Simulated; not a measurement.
## Unnamed-code run on a hypothetical layered ordering of YMg₂ (P6_3/mmc, 6 atoms in the cell): self-consistent single point

Computed with LDA (PW92), PAW files made with PBE (plane waves; the unnamed code).

The input file:

Unnamed-code input:
```yaml
crystal:
  lattice:
    - [3.332190, 0.000000, 0.000000]
    - [-1.666095, 2.885761, 0.000000]
    - [0.000000, 0.000000, 16.709160]
  atoms:
    - { symbol: Y, position: [0.333333, 0.666667, 0.250000] }
    - { symbol: Y, position: [0.666667, 0.333333, 0.750000] }
    - { symbol: Mg, position: [0.666667, 0.333333, 0.421090] }
    - { symbol: Mg, position: [0.333333, 0.666667, 0.578910] }
    - { symbol: Mg, position: [0.333333, 0.666667, 0.921090] }
    - { symbol: Mg, position: [0.666667, 0.333333, 0.078910] }
basis:
  ecutwfc: 420.0
kpoints:
  mp_grid:
    grid: [8, 8, 2]
hamiltonian:
  xc: lda
  pseudopotentials:
    paw: { folder: ./paw }
    kind: paw
scf:
  occupations:
    method: fermi_dirac
    width: 0.1
output:
  forces: true
  eigenvalues: true
  stress: true
```

Output (repeated stretches shortened):

```
WARN the atoms were moved onto the symmetric positions of the space group found under crystal.symmetry.tolerance 1.0e-5 (fractional …
WARN dft: RAYON_NUM_THREADS=1 ignored (pool sized by the plan → 1); use --threads N
Pseudopotentials: kind: paw
Pseudopotential: Y, paw, valence charge 11
Pseudopotential: Mg, paw, valence charge 10
Crystal: 6 atoms, lattice volume = 160.674 Å³
Basis set: ecut = 420 eV, 3175 PW (Γ)
Bands: 38, of which v1, the nominal top of the filled ones, is band 31 counted from 1 (30 counted from 0)
Symmetry: 24 space group operations
Space group: P63/mmc (ITA 194), of the structure as read, at distance tolerance 5.4e-5 Å
k-points: 20 of 128
PAW frozen core: Y, regenerated for the run's functional, and the local potential with it
PAW frozen core: Mg, regenerated for the run's functional, and the local potential with it
Initial density: superposition of atomic densities (chi_scale 0.1, normalization cell, long waves kept (reshape's long-wave potential 0.04 eV rms))
Initial wavefunctions: pseudopotential atomic-orbital guess
Eigensolver: davidson
Functional: x = slater, c = lda
SCF iter   1: F=—  HF=-15100.359754 eV  |F-HF|=—  |Δ(HF+E_count)|=         —  Δρ=3.91e-2  dr2=3.02e1  ethr=3.10e-3  ⟨swp⟩=5.8  Hψ=2846  notcnv=0
all-band conjugate gradients solve this SCF's bands
preconditioner: auto → Kerker (q_TF=auto, 2.328 Å⁻¹)
SCF iter   2: F=—  HF=-15098.125056 eV  |F-HF|=—  |Δ(HF+E_count)|=    2.23e0  Δρ=1.92e-2  dr2=7.23e0  ethr=3.10e-3  ⟨swp⟩=2.9  Hψ=1120  notcnv=0
SCF iter   3: F=—  HF=-15097.397538 eV  |F-HF|=—  |Δ(HF+E_count)|=   7.28e-1  Δρ=5.04e-3  dr2=8.89e-2  ethr=3.10e-3  ⟨swp⟩=3.0  Hψ=1171  notcnv=0
SCF iter   4: F=—  HF=-15097.369282 eV  |F-HF|=—  |Δ(HF+E_count)|=   2.83e-2  Δρ=1.53e-3  dr2=9.63e-3  ethr=1.43e-4  ⟨swp⟩=2.2  Hψ=1136  notcnv=0
SCF iter   5: F=—  HF=-15097.367332 eV  |F-HF|=—  |Δ(HF+E_count)|=   1.95e-3  Δρ=2.73e-4  dr2=1.61e-4  ethr=1.55e-5  ⟨swp⟩=2.1  Hψ=940  notcnv=0
SCF iter   6: F=—  HF=-15097.367281 eV  |F-HF|=—  |Δ(HF+E_count)|=   5.05e-5  Δρ=9.76e-5  dr2=4.41e-5  ethr=2.60e-7  ⟨swp⟩=2.0  Hψ=1384  notcnv=0
SCF iter   7: F=—  HF=-15097.367202 eV  |F-HF|=—  |Δ(HF+E_count)|=   7.93e-5  Δρ=2.09e-5  dr2=1.45e-6  ethr=7.11e-8  ⟨swp⟩=1.9  Hψ=838  notcnv=0
SCF iter   8: F=-15097.367202 eV  HF=-15097.367202 eV  |F-HF|=2.67e-8  |Δ(HF+E_count)|=   1.95e-7  Δρ=4.33e-6  dr2=5.83e-8  ethr=1.61e-10  ⟨swp⟩=7.8  Hψ=3509  notcnv=0
SCF 1 converged in 8 iterations: F = -15097.367202 eV  dr2 = 5.83e-8
SCF converged after 8 iterations
Free energy (F): -15097.367202 eV
Harris-Foulkes:  -15097.367202 eV  (|F-HF|=2.67e-8)
Internal energy: -15097.151434 eV  (E = F + TS)
E sigma→0 (E₀):  -15097.259318 eV
Entropy (-TS):   -0.215768 eV (-35.961 meV/atom)
Fermi energy:    6.647394 eV
--- Per-component energies (eV) ---
  E_band       = -1677.320884
  E_kinetic    = 910.475663
  E_local      = -8159.938445  (includes V_loc(G=0)·N_el)
  E_nonlocal   = 847.382371
  E_hartree    = 2765.814983
  E_xc         = -455.741636
  E_vxc        = -542.178047  (∫ρ·V_xc dr)
  E_paw        = -6551.367231  (= ΣΔE_a)
  E_vpaw       = -264.691461  (= ΣTr[D̂ρ^β])
  E_aug_tail   = -0.000509  (compensation charges beyond the density's cutoff)
  E_ewald      = -4455.037718
  E_core_change = 1.261088  (= ΣΔE_core)
  E_smearing   = -0.215768  (= −TS)
  E_closure    = -0.000000  (closes the sum)
  Σ components = -15097.367202   (vs F -15097.367202, Δ=0.00e0)
--- Forces (eV/Å), atoms counted from 1 ---
  atom   1  Y      0.00000000    -0.00000000     0.00000000
  atom   2  Y      0.00000000     0.00000000     0.00000000
  atom   3  Mg     0.00000000    -0.00000000    -0.01989608
  atom   4  Mg     0.00000000     0.00000000     0.01989608
  atom   5  Mg     0.00000000     0.00000000    -0.01989608
  atom   6  Mg     0.00000000    -0.00000000     0.01989608
  max |Σ_I F_I| component: 7.52e-18 eV/Å
--- Stress (GPa, compression-positive) ---
       -2.014446       0.000000       0.000000
        0.000000      -2.014446       0.000000
        0.000000       0.000000      -3.868065
  P = ⅓ Tr σ = -2.6323 GPa (-26.323 kbar)
  The stress holds the Pulay correction. Without it, at fixed plane waves, as pw.x and ABINIT print it: P = -2.6378 GPa
--- Band table (eV; the first three rows and the last of 20) ---
  k-point 0: bands = ["-68.5325", "-68.5325", "-68.5314", "-68.5314", "-35.9580", "-35.9580", "-35.9580", "-35.9580", "-35.9560", "-35.9560", "-35.9560", "-35.9560", "-35.9535", "-35.9525", "-35.9415", "-35.9405", "-35.7628", "-35.7627", "-15.8587", [...]
  k-point 1: bands = ["-68.5325", "-68.5325", "-68.5314", "-68.5314", "-35.9580", "-35.9580", "-35.9580", "-35.9580", "-35.9560", "-35.9560", "-35.9560", "-35.9560", "-35.9530", "-35.9530", "-35.9410", "-35.9410", "-35.7628", "-35.7628", "-15.8587", [...]
  k-point 2: bands = ["-68.5323", "-68.5323", "-68.5313", "-68.5313", "-35.9603", "-35.9602", "-35.9587", "-35.9587", "-35.9585", "-35.9585", "-35.9565", "-35.9565", "-35.9524", "-35.9516", "-35.9413", "-35.9405", "-35.7474", "-35.7473", "-15.8382", [...]
  k-point 19: bands = ["-68.5309", "-68.5309", "-68.5307", "-68.5307", "-35.9704", "-35.9704", "-35.9688", "-35.9688", "-35.9666", "-35.9666", "-35.9640", "-35.9640", "-35.9448", "-35.9448", "-35.9432", "-35.9432", "-35.6445", "-35.6445", [...]
```

The run converged in 8 iterations.

The cell is a hypothetical ordering of Y and Mg layers on an hcp-like stacking, not the hexagonal Laves phase that real YMg₂ forms, which has the same space group. It comes from a database of computed structures, without a prior relaxation at this level. The unnamed code's pressure includes its estimate of the finite-basis (Pulay) stress.
